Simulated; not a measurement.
## A computed series for Zn: response to strain

Base system: Zn in the hcp (Mg type) structure (space group P6_3/mmc, No. 194; a = 2.6180 Å, c = 4.8434 Å; relaxed with 0.1 eV Fermi-Dirac smearing on a 25×25×12 k-mesh). The cell is sensitive to these settings: with 0.05 eV and a 20×20×10 mesh it relaxes to a = 2.647 Å, c = 4.679 Å, a shift as large as the smaller strains below. Axes: x lies along a and z along c of the hexagonal cell.

Strains are applied to the cell and any free atomic positions relax; under biaxial strain the out-of-plane vector relaxes too.

Method: r2SCAN/PAW, spin-orbit coupling left out.

Notes on the quantities. pressure: mean of the normal stresses, compression positive; energy relative to the base: free energy F.

```json
[
 {"variant": "base", "shortest interatomic distance": "2.618 Å", "pressure": "0.0 GPa", "energy relative to the base": "0 meV/atom", "space group": "P6_3/mmc (No. 194)"},
 {"variant": "biaxial strain +1.33 %, plane normal [001], relaxed out of plane", "shortest interatomic distance": "2.653 Å", "pressure": "…", "energy relative to the base": "–", "space group": "P6_3/mmc (No. 194)"},
 {"variant": "isotropic strain +2.99 %", "shortest interatomic distance": "2.696 Å", "pressure": "-6.5 GPa", "energy relative to the base": "+29 meV/atom", "space group": "P6_3/mmc (No. 194)"},
 {"variant": "tensor shear ε_xy = −2.02 %", "shortest interatomic distance": "2.572 Å", "pressure": "0.2 GPa", "energy relative to the base": "+6.1 meV/atom", "space group": "P2_1/m (No. 11)"},
 {"variant": "tensor shear ε_xy = −1.70 %", "shortest interatomic distance": "2.580 Å", "pressure": "0.2 GPa", "energy relative to the base": "+4.4 meV/atom", "space group": "P2_1/m (No. 11)"}
]
```

### Question
Complete the table.

### Answer

- biaxial strain +1.33 %, plane normal [001], relaxed out of plane, pressure: -1.6 GPa

Whether these cells are dynamically stable was not tested.
